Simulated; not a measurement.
## HfN: response to strain

Base system: HfN in the rock salt structure (space group Fm-3m, No. 225; a = 4.548 Å; relaxed with 0.1 eV smearing). Axes: x, y, z lie along the cube axes.

Strains are applied to the cell and any free atomic positions relax; under biaxial strain the out-of-plane vector relaxes too.

Computed with PBE, no SOC, earlier PAW set.

Candidates:
(a) isotropic strain −1.18 %
(b) biaxial strain +0.70 %, plane normal [001], relaxed out of plane
(c) uniaxial strain ε_zz = −1.49 %

Notes on the quantities. energy relative to the base: free energy F.

Q: Order them by energy relative to the base, highest first.

A: (a) isotropic strain −1.18 % (+13 meV/atom), (c) uniaxial strain ε_zz = −1.49 % (+4.9 meV/atom), (b) biaxial strain +0.70 %, plane normal [001], relaxed out of plane (+2.2 meV/atom)

Stability against distortions was not tested. All final runs are without spin polarisation. An odd electron count without spin: HfN.
